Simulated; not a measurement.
Adsorption energy and surface dipole of H2 on the (0001) surface of alpha quartz (every outer O closed by H; a constructed slab, bottom: O), one in a cell of 22 Å², started at the site 'top H', worked from the runs' numbers; total energies count from the potentials' own zero.

Host crystal: alpha quartz, with a band gap (PBE, scalar-relativistic without spin-orbit coupling).

Calculation: PBE with D3(BJ) dispersion (plane waves to 420 eV, PAW).

Model: 23-atom slab, 9.4 Å thick at the start with caps and adatoms under the adsorbate (thin: gaps and levels are the slab's own), 5x5x1 mesh, Fermi-Dirac 0.01 eV, dipole correction, 10 atoms held, the rest relaxed; no symmetry held; no spin, no spin-orbit, no U. At the end no host atom lies within bonding distance. In D3-corrected PBE this state lies 0.03 eV over the lowest of the starts that converged ('top H #2').

```
quantity                                                            value
----------------------------------------------------------  -------------
slab with the adsorbate                                     -10103.037 eV
clean slab, same cell and mesh                              -10071.235 eV
reference, H2(g)                                               -31.747 eV
area of the cell                                                 21.83 Å²
change of the step from the bottom to the top vacuum level      -0.022 eV
```

**Question.** What is the adsorption energy against this reference?

**Answer.** E(slab + adsorbate) − E(slab) − E(reference) = -0.06 eV, so in this state the adsorbate is more stable than in the reference, at a coverage of 4.58 a nm².
